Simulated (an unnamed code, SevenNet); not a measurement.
For GaSe (P-6m2, No. 187), the machine-learned potential SevenNet-0 (trained on PBE and PBE+U data) gives:

| Property | Value |
|---|---|
| lattice constant a | 3.821 Å |
| lattice parameter c | 17.392 Å |

Problem. What does r²SCAN in the unnamed code (PAW) give for the same quantities?

Solution. 
- lattice constant a: 3.772 Å (falls by 1.3 %)
- lattice parameter c: 16.670 Å (decreases by 4.2 %)

Changes are worked out from the printed values.

Unless a cell is named, each level is at its own relaxed cell (SevenNet-0 27.48, r²SCAN 25.68 Å³/atom).

The unnamed code's density-functional and Hartree–Fock values are scalar-relativistic unless marked +SOC, with PAW data made under PBE.

The unnamed code is a quantum-chemistry and plane-wave program.
